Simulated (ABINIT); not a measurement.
A working ABINIT input for a (001) slab of Hf (cut from a parent of space group no. 194; 4 atoms in the cell) (DFT, PBE, plane waves, norm-conserving pseudopotentials (PseudoDojo nc-sr-05 PBE standard)):

```
# Hf, PseudoDojo nc-sr-05 PBE standard
pp_dirpath "./"
pseudos "Hf.upf"
acell 3*1.0
rprim
         6.0544420624   -0.0000003690    0.0000000000
        -3.0272207116    5.2433008163    0.0000000000
         0.0000000000    0.0000000000   33.1979526670
natom 4
ntypat 1
znucl 72
typat 1 1 1 1
xred
         0.3333333333    0.6666666667    0.2846150000
         0.6666666667    0.3333333333    0.4282030000
         0.3333333333    0.6666666667    0.5717970000
         0.6666666667    0.3333333333    0.7153850000
ecut 58 Ry
occopt 3
tsmear 0.1 eV
nband 31
kptopt 1
ngkpt 6 6 1
nshiftk 1
shiftk 0 0 0
nstep 80
toldfe 1.0e-09
diemac 10
prtwf 0
prtden 0
prtvol 1
enunit 1
```

The run converged in 17 iterations: free energy E − TS -6138.40 eV; Fermi level (on the code's own zero) 4.42 eV; pressure averaged over the cell with its vacuum -2.00 GPa; largest force (vector length) 0.817 eV/Å. Each of these slips is then made, one at a time:

(1)
```diff
+tolvrs 1.0e-08
```

(2)
```diff
-pp_dirpath "./"
-pseudos "Hf.upf"
```

Question: How does each altered input end?

Answer: 
(1) Two stopping criteria at once. The program stopped before any SCF iteration.
```
Only one of the tolXXX variables may be defined at once.
Action: check values of tolvrs, toldfe, tolrff and toldff.
```

(2) No pseudopotentials named. The program stopped before any SCF iteration, with the message: `pseudos` variable must be specified in input when the code is invoked with the `abinit t01.in` syntax.

The starting cell comes from a database of computed structures (which also holds hypothetical and non-ambient phases and stackings), without a prior relaxation at this level. The slab is cut from that crystal, and its faces are unrelaxed. Its lattice was rescaled in the plane by a random factor within 2.5 % of one.

Left out of this page: 3 runs of the series outside the window shown, repeating another row's setting, or not comparable.
